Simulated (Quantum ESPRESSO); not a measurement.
A relaxation of the atoms of PtAl2 (cubic fluorite structure, Fm-3m, lowered to I4mm at the start by moving the Pt atom; 3 atoms in the cell) with Quantum ESPRESSO.

Method of the run: PBE, PseudoDojo standard norm-conserving (PBE) pseudopotentials (plane waves; Quantum ESPRESSO 7.5).

Input as run:

```fortran
&CONTROL
  calculation = 'relax'
  prefix = 'run'
  outdir = './tmp/'
  pseudo_dir = './'
  forc_conv_thr = 1.9e-03
/
&SYSTEM
  ibrav = 7
  A = 4.1915380800
  C = 5.9277300000
  nat = 3
  ntyp = 2
  ecutwfc = 85
  occupations = 'smearing'
  smearing = 'gauss'
  degauss = 0.0073499
/
&ELECTRONS
  conv_thr = 1.0d-10
  mixing_beta = 0.3
/
&IONS
/
ATOMIC_SPECIES
Al    26.9815  Al.upf
Pt   195.0840  Pt.upf
ATOMIC_POSITIONS {angstrom}
Al    0.0000000000   -2.0957690400    1.4819325000
Al    0.0000000000   -6.2873071201    4.4457975000
Pt    0.1060668711   -0.1060668711    0.0000000000
K_POINTS {automatic}
7 7 7  0 0 0
```

Output (repeated stretches shortened):

```
     Self-consistent Calculation

     iteration #  1     ecut=    85.00 Ry     beta= 0.30

     Threshold (ethr) on eigenvalues was too large:
     Diagonalizing with lowered threshold

     total energy              =    -270.61683733 Ry
     estimated scf accuracy    <       0.17091679 Ry

     iteration #  2     ecut=    85.00 Ry     beta= 0.30

     total energy              =    -270.64294802 Ry
     estimated scf accuracy    <       0.02215923 Ry

     iteration #  3     ecut=    85.00 Ry     beta= 0.30

     total energy              =    -270.64195941 Ry
     estimated scf accuracy    <       0.00941550 Ry

   [... 7 blocks of this kind left out ...]

     iteration # 11     ecut=    85.00 Ry     beta= 0.30

     total energy              =    -270.64241968 Ry
     estimated scf accuracy    <          4.9E-10 Ry

     iteration # 12     ecut=    85.00 Ry     beta= 0.30
     End of self-consistent calculation

     the Fermi energy is    11.2944 ev

!    total energy              =    -270.64241968 Ry
     estimated scf accuracy    <          1.1E-11 Ry
     smearing contrib. (-TS)   =      -0.00070446 Ry
     internal energy E=F+TS    =    -270.64171522 Ry

     convergence has been achieved in  12 iterations

     Forces acting on atoms (cartesian axes, Ry/au):

     atom    1 type  1   force =     0.01776007   -0.01776007    0.00000000
     atom    2 type  1   force =     0.01776007   -0.01776007    0.00000000
     atom    3 type  2   force =    -0.03552013    0.03552013    0.00000000

     Total force =     0.061523     Total SCF correction =     0.000016

     BFGS Geometry Optimization
     Energy error            =      3.8E-03 Ry
     Gradient error          =      3.6E-02 Ry/Bohr

   [... lines left out ...]
     the Fermi energy is    11.2906 ev
!    total energy              =    -270.64952041 Ry
     Total force =     0.000000     Total SCF correction =     0.000008
     bfgs converged in   5 scf cycles and   4 bfgs steps
   [... lines left out ...]

     End of BFGS Geometry Optimization

     Final energy             =    -270.6495204054 Ry

     File ./tmp/run.bfgs deleted, as requested
Begin final coordinates

ATOMIC_POSITIONS (angstrom)
Al               0.0353566887       -2.1311257287        1.4819325000
Al               0.0353566887       -6.3226638088        4.4457975000
Pt               0.0353534936       -0.0353534936        0.0000000000
End final coordinates

   JOB DONE.
```

The run converged.  The full log also holds: “c_bands:  1 eigenvalues not converged”. The full log also holds: “SCF correction compared to forces is large: reduce conv_thr to get better values”.

Summary of the result:
Free energy E − TS: -3682.3743 eV
Fermi level (on the code's own zero): 11.29 eV
Relaxation steps: 4

The starting cell has typed, rounded lattice constants, without a prior relaxation at this level. Its lattice was rescaled by up to half a per cent. For this run, on top of that: one atom moved by 0.15 angstrom. Spin-orbit coupling is off. Spin polarisation is off. The relaxation keeps the symmetry of its start, so its end need not be a minimum.

Cost on one core of a shared machine: roughly 5 min.
